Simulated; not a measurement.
**How the smallest direct gap on the k points sampled of AlN2H6F3 (C2/m, No. 12, 12 atoms in the cell; start mp-1228986) moves with the method**

No measured value is used here.

| level (code) | value (eV) |
|---|---|
| LDA | 5.76 |
| PBEsol | 5.96 |
| r²SCAN | 6.72 |
| dielectric-dependent PBEsol hybrid | 10.79 |
| HSE06 | 8.00 |
| PBE0 | 8.76 |

Computed values are for a static lattice.  The dielectric-dependent PBEsol hybrid took an exact-exchange fraction of 0.450 (1/ε∞ as computed). Values are at the PBE-D3(BJ) cell. Cutoffs and k meshes differ between the levels. The program's density-functional and Hartree–Fock values are scalar-relativistic unless marked +SOC, with PAW data made under PBE.

A start named mp-… is a Materials Project structure, which need not be a measured phase.

The program is a first-principles code.
